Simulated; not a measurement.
The starting structures come from a database of crystals and need not be the phases stable at ambient conditions.

Tunnelling through a barrier is set by its complex band structure: the current falls as exp(−2κd) with the smallest κ.

Data:

```xyz
2
Lattice="4.2766 0.0000 0.0000 0.0000 4.2766 0.0000 2.1383 -2.1383 3.0240" Properties=species:S:1:pos:R:3 pbc="T T T"
Sr     0.0000     0.0000     0.0000
S      2.1383     2.1383     0.0000
```

The cell is taken as given.

Transport runs along the normal of the first two printed cell vectors, the (001) plane of the conventional cell.

The gap is the functional's own, uncorrected, and κ follows it; spin-orbit coupling is left out. Mid-gap means the computed energy nearest the middle.

Q: Estimate the band gap and the smallest decay constant κ at mid-gap that r2SCAN run with an electronic-structure code returns for this system.

A: Gap 2.93 eV on a 10×10×10 mesh; κ = 0.226 1/Å, at the zone centre.
